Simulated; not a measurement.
PbTiO3: pressure series

Consider PbTiO₃ in the cubic perovskite structure (space group Pm-3m, No. 221).

```
PbTiO3
1.0
    3.96654     0.00000     0.00000
    0.00000     3.96654     0.00000
    0.00000     0.00000     3.96654
Pb Ti O
1 1 3
Direct
  0.00000   0.00000   0.00000
  0.50000   0.50000   0.50000
  0.00000   0.50000   0.50000
  0.50000   0.50000   0.00000
  0.50000   0.00000   0.50000
```

Cell and atoms are relaxed at each pressure.

Levels (PAW, earlier PAW set): PBE (420 eV, scalar-relativistic without spin-orbit coupling); PBEsol (420 eV, spin-orbit coupling left out).

The base cell above is that of PBE; each level relaxes its own structures.

| case | lattice parameter a, PBE | lattice parameter a, PBEsol |
|---|---|---|
| pressure −2 GPa | 3.982 Å | … |
| pressure −1 GPa | 3.974 Å | … |
| pressure 0.9 GPa | 3.960 Å | … |
| pressure 4.5 GPa | 3.934 Å | 3.890 Å |
| pressure 9 GPa | 3.905 Å | 3.864 Å |
| pressure 15 GPa | 3.871 Å | 3.832 Å |
| pressure 22.5 GPa | 3.832 Å | … |
| pressure 30 GPa | 3.799 Å | 3.765 Å |

Problem. Some entries are withheld; estimate them.

Solution. 
- pressure −2 GPa, lattice parameter a, PBEsol: 3.934 Å
- pressure −1 GPa, lattice parameter a, PBEsol: 3.926 Å
- pressure 0.9 GPa, lattice parameter a, PBEsol: 3.914 Å
- pressure 22.5 GPa, lattice parameter a, PBEsol: 3.797 Å

PBE lies above PBEsol in every row, by 0.033 Å to 0.049 Å. They put the cases in the same order.

Load acts through the strain it causes; cell and atoms are relaxed under it. Stability against distortions was not tested. No other phases were tried under pressure. All final runs are without spin polarisation. Many cubic perovskites are stable only at high temperature; tilts and polar distortions were not tested. This is not the structure that PbTiO3 has at room temperature and ambient pressure.
